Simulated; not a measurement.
Base system: NaI in the rock salt structure (space group Fm-3m, No. 225; a = 6.528 Å). Axes: x, y, z lie along the cube axes.

Structures relaxed with PBE (plane waves to 420 eV, PAW, no SOC).

Base:

Simulated powder pattern, Cu Kα, λ = 1.54184 Å (kinematic, ideal powder, no thermal factors, no anomalous dispersion; the 8 strongest lines at most, above 2 %, up to 2θ = 90°):

```csv
2θ (°),I/Imax (%),hkl
23.61,87,(111)
27.32,100,(200)
39.03,76,(220)
46.12,43,(311)
48.29,27,(222)
61.96,18,(331)
63.76,34,(420)
70.69,25,(422)
```

Now apply this change: biaxial strain −0.42 %, plane normal [111], relaxed out of plane (Cartesian); in-plane vectors clamped, the third vector and the atoms free.

### Question
Where do the lines fall after the change?

### Answer

Simulated powder pattern, Cu Kα, λ = 1.54184 Å (kinematic, ideal powder, no thermal factors, no anomalous dispersion; the 8 strongest lines at most, above 2 %, up to 2θ = 90°):

| 2θ (°) | d (Å) | I/Imax (%) | hkl |
|---|---|---|---|
| 23.51 | 3.784 | 22 | (111) |
| 23.69 | 3.757 | 65 | (1 1 -1) |
| 27.37 | 3.259 | 100 | (200) |
| 38.98 | 2.311 | 38 | (220) |
| 39.20 | 2.298 | 38 | (2 0 -2) |
| 46.22 | 1.964 | 21 | (3 1 -1) |
| 48.47 | 1.878 | 20 | (2 2 -2) |
| 63.71 | 1.461 | 17 | (420) |

The indices refer to the base's conventional cell; one index is shown for lines that coincide. The space group is now R-3m (No. 166).

No phonon test of stability was made.

The program is a first-principles code.
